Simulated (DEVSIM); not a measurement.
Device: Ti/ZrO2/p-Si capacitor, at 350 K.

| layer (left to right) | material | thickness (nm) | Na (cm⁻³) |
|---|---|---|---|
| 1 | ZrO2 | 3.70 | - |
| 2 | Si | 14000 | 1.6e15 |

Metal gate on the left, work function 4.33 eV. Fixed charge at the semiconductor interface -6.9e10 cm⁻² (in units of +e); no interface traps.

This is a model device: material constants are rounded textbook-type values typed into the input, and sizes, dopings and lifetimes were drawn at random. Values at 300 K; Nc and Nv go as T^1.5, mobilities as T to minus their exponent, the gap by Varshni's rule with the affinity fixed.

| parameter | ZrO2 | Si |
|---|---|---|
| gap (eV) | 5.7 | 1.124 |
| affinity (eV) | 2.6 | 4.05 |
| permittivity | 25 | 11.7 |
| Nc (cm⁻³) | - | 2.86e19 |
| Nv (cm⁻³) | - | 3.1e19 |
| Varshni α (eV/K) | - | 0.000473 |
| Varshni β (K) | - | 636 |

DEVSIM, 1D Poisson equation in equilibrium, Boltzmann statistics, complete ionisation; no quantum confinement or tunnelling. Metal contacts follow the ideal Schottky-Mott rule: no Fermi-level pinning, no interface dipoles.

**Question.** Give the band bending (positive: bands bend down) and minority sheet density.

**Answer.** 
```json
[
 {"Vg (V)": "-0.9", "ψs (V)": "-0.291", "minority carriers (cm⁻²)": "< 1e8"},
 {"Vg (V)": "-0.6", "ψs (V)": "-0.074", "minority carriers (cm⁻²)": "< 1e8"},
 {"Vg (V)": "-0.3", "ψs (V)": "0.222", "minority carriers (cm⁻²)": "< 1e8"},
 {"Vg (V)": "0", "ψs (V)": "0.521", "minority carriers (cm⁻²)": "5.6e9"},
 {"Vg (V)": "0.3", "ψs (V)": "0.769", "minority carriers (cm⁻²)": "1.9e12"}
]
```
